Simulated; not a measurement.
## The (111)B surface of zinc-blende AlP, P-terminated, 2x2 cell from a buckled start (bottom of the slab: 3 H on 4 bottom sites)

The numbers are results of PBE (plane waves to 420 eV, PAW), not measurements.

Slab: 43 atoms, 15.3 Å thick at the start with caps and adatoms; k 3x3x1, smearing 0.025 eV, dipole-corrected; 8 atoms held, the rest relaxed; start symmetry kept, larger cells not searched; spin-polarised from one set of starting moments; other magnetic orders were not compared, no spin-orbit, no U. It is one candidate, not shown to be the stable structure of the face.

The gap of the slab on its k-mesh comes out as 0.45 eV. The highest filled level below the top vacuum level is 5.77 eV. The magnetic moment of the cell comes out as 3.00 μB and the cost is around 40 core-minutes (rough).
